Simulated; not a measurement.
Consider CsPbCl$_{3}$ in the cubic perovskite structure (space group Pm-3m, No. 221; a = 5.619 Å). Axes: x, y, z lie along the cube axes.

Calculations: Kohn–Sham DFT with the PBEsol functional, run with PAW and 420 eV plane waves, spin-orbit coupling left out.

Before the change:

The valley order comes out as R along ⟨111⟩ 1.83 eV; Γ 3.24 eV, the volume per atom comes out as 35.48 Å³ and the hole mass is 0.17 mₑ (at R).

The change: tensile biaxial strain of 1.50 % in the plane normal to [111], as in epitaxy on a mismatched substrate; the out-of-plane cell vector and the atoms relax.

Q: Estimate the effect on the valley order.

A: The valley order (the lowest conduction-band minima on the path, energy above the VBM, named in the base's zone) goes from R along ⟨111⟩ 1.83 eV; Γ 3.24 eV to R along [111] 1.78 eV; Γ 3.30 eV.

Q: Predict the new volume per atom.

A: The volume per atom rises by 0.316 Å³ (35.48 Å³ → 35.79 Å³).

Q: Predict the new hole mass.

A: The hole mass goes from 0.17 mₑ (at R) to 0.19 mₑ out of plane, 0.18 mₑ in plane (at R).

With Pb present, leaving out spin-orbit coupling can change the band edges. The levels and masses belong to the bands next to the band gap. Masses are band curvatures over ±0.01 Å⁻¹ around the edge. No phonon test of stability was made. Many cubic perovskites are stable only at high temperature; tilts and polar distortions were not tested. This is not the structure that CsPbCl3 has at room temperature and ambient pressure.
